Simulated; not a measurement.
**Defect calculation: B_Si+O_N in beta Si3N4**

These are PBE, PAW (plane waves to 420 eV) values and carry that method's errors. Set-up: 84-site cell; 2×2×2 shifted k-points; start: the Si(1) site; N(3) 1.75 Å away; energies good to tenths of an eV; relaxed from one start, so a lower configuration may exist; flagged in the runs: a host whose relaxation on this sampling wasn't shown to rest.

Neighbours after relaxation, in Å: of the B atom: N 1.51, N 1.52, N 1.52, O 2.43, Si 2.67, N 2.71; of the O atom: Si 1.67, Si 1.67, B 2.43, N 2.72, N 2.72, N 2.75, N 2.75.

The name describes the start; the neighbours show where the atoms ended.

```
charge         moment (μB)  largest move off a lattice site (Å)
------  ------------------  -----------------------------------
0       not spin-polarised                                 0.49
```

Flagged in the runs: a host whose relaxation on this sampling wasn't shown to rest.

All states together cost roughly 14 core-minutes.
